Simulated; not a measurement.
# CaO: response to strain

Take CaO in the rock salt structure (space group Fm-3m, No. 225) as the base.

Space group Fm-3m (No. 225); a = b = c = 4.767 Å, α = β = γ = 90.00°

| atom | site | symmetry | x | y | z |
|---|---|---|---|---|---|
| Ca | 4a | m-3m | 0.0000 | 0.0000 | 0.0000 |
| O | 4b | m-3m | 0.5000 | 0.5000 | 0.5000 |
(The calculation used a cell of 2 atoms; values per cell refer to that cell.)

Strains are applied to the cell and any free atomic positions relax.

Calculations: PBEsol, PAW, 420 eV (spin-orbit coupling left out).

Notes on the quantities. energy relative to the base: free energy F.

| isotropic strain (%) | energy relative to the base (meV/atom) |
|---|---|
| -3 | 43.8 |
| -2.5 | 29.9 |
| -1.5 | 10.4 |
| -0.5 | ? |
| 0 | 0.0 |
| 1 | 4.2 |
| 1.5 | 9.4 |
| 2.5 | 25.3 |
| 3 | 35.8 |

Task: Fit ΔE = Aε² + Bε³ (ε in %) to the rows shown and predict the withheld row.

Result: Least squares on the printed values gives A = 4.42 and B = -0.15 meV/atom (largest residual 0.1 meV/atom); this predicts 1.1 meV/atom, and the run gives 1.1 meV/atom, in agreement.

No phonon test of stability was made.
